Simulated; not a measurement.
We consider TeO₂ (Pbca, No. 61; start mp-2125; cell taken from a computed entry), described by PBE (PAW).

Run with plane-wave cutoff 500 eV, 8×8×4 k mesh (along the axes of the cell as run), Fermi–Dirac smearing 0.05 eV, scalar-relativistic PAW data made under PBE.

Cell (relaxed at this level):

O2Te is taken in the orthorhombic space group Pbca (No. 61), Pearson symbol oP24. Conventional cell: a = 5.6337 Å, b = 5.7561 Å, c = 12.3961 Å, α = β = γ = 90.00°. Te on 8c is coordinated by 2 O at 1.924–1.935 Å and 2 O at 2.096–2.175 Å and 1 O at 2.734 Å (square pyramidal). O1 on 8c sees 1 Te at 1.935 Å and 1 Te at 2.096 Å (bent). O2 on 8c has 1 Te at 1.924 Å and 1 Te at 2.175 Å and 1 Te at 2.734 Å (trigonal planar). (Neighbours: up to the widest gap in distance over summed covalent radii, below 1.35, at either atom.)

Question: Estimate the band gap that the calculation returns.

Answer: 
- band gap = 2.31 eV (on the SCF k mesh)

Note: the relaxation could not lower the start's symmetry, so the cell can be a saddle point above a distorted one.

Spin–orbit coupling is not included.

Computed values are for the static lattice.

A start named mp-… is a Materials Project structure, which need not be a measured phase.
